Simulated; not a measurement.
# Pulling apart rutile IrO2 on a (110) plane

A periodic column of 24 atoms of rutile IrO2 on a (110) plane, 12.8 Å high with a cross-section of 20.37 Å², is opened rigidly by δ between two planes (O and O) that lie 0.75 Å apart in the crystal; no atom relaxes. E is the energy per area over the closed crystal. It reaches 3.07 J/m² at δ = 3.5 Å and 3.095 J/m² at 7 Å, which is taken as W, the work of separation into unrelaxed faces. Rose's binding relation, made for metals, has E = W·[1 - (1 + t)·exp(-t)] with t = δ/λ, so each row gives a t, and t should be a line through zero in δ. At large t a small error in W moves t much: 1 % in W is about 0.05 at t = 3. All values below come from PBE (plane waves to 420 eV, PAW). All rows share a 13×7×4 k mesh and Fermi-Dirac smearing of 0.1 eV (energies taken to zero smearing), without spin polarisation or spin-orbit coupling.

| δ (Å) | t | E (J/m²) |
|---|---|---|
| 0.30 | 0.81 | 0.602 |
| 0.45 | 1.20 | 1.048 |
| 0.60 | 1.59 | 1.462 |
| 0.80 | 2.10 | 1.919 |
| 1.00 | 2.59 | 2.262 |
| 1.70 | ? | ? |

The 5 complete rows are fitted with a straight line, t against δ. With u = δ - 0.63, the rows have u = -0.33000, -0.18000, -0.03000, 0.17000, 0.37000. Means: u 0, t 1.658. About the means, the sum of products is 0.78430 and the sum of squares of u is 0.30800; the slope is their ratio. Least squares gives t = 1.658 + 2.546·u. Residuals (row less fit): -0.008, 0.000, 0.008, 0.009, -0.010; standard error 0.010 (degrees of freedom: 3). The slope gives λ = 0.39 Å, and the line's value at δ = 0 is 0.05, where the relation has zero. The relation's largest opening stress is W/(e·λ) = 3.095/(2.718 × 0.39) × 10 = 29 GPa; the steepest step between computed openings has 30 GPa.

Question: What does the fit predict for t at δ = 1.70, and how far is the calculated value from it?

Answer: u = 1.07000, so t = 1.658 + 2.546 × 1.07000 = 4.382. The calculation gives 4.15, 0.232 below the prediction (6.9 % of the range of t in the table once this row's 4.15 is filled in). The row lies outside the fitted rows, so this is an extrapolation.

 Openings of 0.15, 1.3, 2.2 and 2.8 Å were run too and aren't shown. Only series are tabulated where E rises all the way to W of 0.6 J/m² or more and the shown t lie near a line through zero, so the table doesn't show how often the relation holds.

In energy, the predicted t means E = 3.095 × [1 - (1 + 4.38)·exp(-4.38)] = 2.89 J/m², against 2.84 J/m² from the run.

Each row is one calculation, so residuals can be the form's limits or numerical noise.
